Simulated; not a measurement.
Take a 16-atom supercell of AlP in the zinc blende structure (space group F-43m, No. 216; a = 5.5078 Å) at its relaxed geometry as the base.

(Cell as relaxed with PBE.)

Levels (PAW): PBE (420 eV, no spin-orbit coupling); r2SCAN (500 eV, scalar-relativistic without spin-orbit coupling).

Each level relaxes its own structure.

Now apply this change: a neutral P on a Al site (antisite), atoms relaxed at fixed cell, starting from a slightly rattled geometry.

```csv
quantity,PBE,r2SCAN
largest displacement of a host atom from its site in the perfect cell,0.02 Å,[?]
pressure,-0.3 GPa,[?]
```

Question: What does r2SCAN give?

Answer: 
- largest displacement of a host atom from its site in the perfect cell, r2SCAN: 0.02 Å
- pressure, r2SCAN: -0.4 GPa

The two agree on the largest displacement of a host atom from its site in the perfect cell. Neither level is exact; r2SCAN is the comparison here, not a measurement.

The magnetic state is the one reached from the starting moments; the real material's order can differ, and small cells can't hold many antiferromagnetic ones. In so small a cell the defect repeats every few ångströms: this is an ordered compound, not a dilute defect. A case with no gap was solved on a k-mesh chosen for an insulator, which is coarse for it. Seeded moments were not kept for P on a Al site (antisite).
